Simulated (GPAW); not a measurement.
## Short convergence ladders for BN (P6_3/mmc, 4 atoms in the cell)

```yaml
crystal:
  lattice:
    - [1.24574, -2.15768, 0.00000]
    - [1.24574, 2.15768, 0.00000]
    - [0.00000, 0.00000, 6.62670]
  atoms:
    - { symbol: B, position: [0.33333, 0.66667, 0.25000] }
    - { symbol: B, position: [0.66667, 0.33333, 0.75000] }
    - { symbol: N, position: [0.66667, 0.33333, 0.25000] }
    - { symbol: N, position: [0.33333, 0.66667, 0.75000] }
```

Base method: PBE, GPAW PAW datasets PBE (gpaw-data 1.0.1) (plane waves; GPAW).

Base settings: mode = pw; ecut = 900 eV; xc = PBE; kpts = 5 5 2; mesh shift (steps) = 0 0 0; occupations.name = fermi-dirac; occupations.width = 0.01 eV; nbands = -8; convergence.density = 1e-05 e/electron; convergence.energy = 1e-05 eV/electron.

The count of work is k-points × plane waves × bands × iterations; it is no time. Core times come from one kind of shared machine, to one figure; runs under 30 s give none.

**The force threshold of a relaxation**

On BN (P3m1, 4 atoms in the cell): one atom moved by 0.15 angstrom.

In this ladder: optimizer = BFGS.

The mesh stays at the base's, so the ladder's end is converged at best in this setting alone.

Only quantities that move along the ladder and can be compared are tabulated.

| fmax | free energy less the last step's (meV/atom) | largest force left (eV/Å) | relaxation steps |
|---|---|---|---|
| 0.2 eV/Å | 0.52 | 0.1079 | 2 |
| 0.1 eV/Å | 0.47 | 0.0774 | 3 |
| 0.05 eV/Å | 0.42 | 0.0330 | 4 |
| 0.03 eV/Å | 0.00 | 0.0182 | 9 |
| 0.02 eV/Å | 0.00 | 0.0182 | 9 |
| 0.01 eV/Å | 0.00 | 0.0076 | 10 |
| 0.005 eV/Å | 0.00 | 0.0002 | 11 |
| 0.002 eV/Å | 0.00 | 0.0002 | 11 |
| 0.001 eV/Å | 0.00 | 0.0002 | 11 |

Coarsest fmax that holds the largest force left within 0.01 eV/Å of the last step, with all finer ones: 0.01 eV/Å; the step before is off by 0.018 eV/Å.

Coarsest fmax that holds the free energy within 0.05 meV/atom of the last step, with all finer ones: 0.03 eV/Å; the step before is off by 0.42 meV/atom.

Two neighbours can agree and both be off: 0.2 eV/Å and 0.1 eV/Å differ by 0.05 meV/atom in the free energy, yet lie about 0.47 meV/atom from the last step.

**The size of a vacancy's supercell**

On BN (P6_3/mmc, 8 atoms in the cell), and larger cells.

Steps: 2 x 1 x 1 supercell, one B atom taken out, nothing relaxed; 2 x 2 x 1 supercell, one B atom taken out, nothing relaxed; 2 x 2 x 2 supercell, one B atom taken out, nothing relaxed, with the mesh thinned in proportion. No starting moments were set and spin polarization was not tried, though the neutral boron vacancy has an odd number of electrons, so these are energies of a spin-paired state.

Only quantities that move along the ladder and can be compared are tabulated.

```tsv
atoms	energy of the cell with the vacancy less the whole one (holds the removed atom on the program's zero: only its change counts) (eV)	count of work / last	core time / last (rough)
8	15.695	0.46	0.3
16	16.048	0.64	0.5
32	16.061	1.0	1
```

Smallest size that holds the energy of the cell with the vacancy less the whole one (holds the removed atom on the program's zero: only its change counts) within 0.05 eV of the last step, with all finer ones: 16; the step before is off by 0.37 eV. The last step only doubles the cell across the layers, so this agreement says nothing of convergence with the distance between vacancies within a layer.

On the base run: the starting cell has typed, rounded lattice constants, without a prior relaxation at this level. Its lattice was rescaled by up to half a per cent. A gap is left out here, as mesh or smearing make it unsure.
